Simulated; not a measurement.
An ideal cubic perovskite cell is held by its symmetry; such compounds can tilt or shift off centre at room temperature. The starting structures come from a database of crystals and need not be the phases stable at ambient conditions.

Crystal: CsCaBr3 (Pm-3m, cubic perovskite, not sure to be the ambient phase, 5 atoms a cell, 37.2 Å³ an atom); both levels run on this one cell.

Complex bands along the normal of (001) by the program (plane waves, PAW, no spin-orbit coupling). r2SCAN gives a gap of 5.20 eV and a slowest mid-gap decay of 0.329 1/Å.

Task: What does PBE give on the same cell, and what does that do to the current through 2 nm?

Result: Gap 4.48 eV, κ = 0.304 1/Å. The mid-gap transmission through 2 nm changes by exp(2 × 20 × (0.329 − 0.304)) = a factor of 2.7 against r2SCAN.

The program is an electronic-structure code.
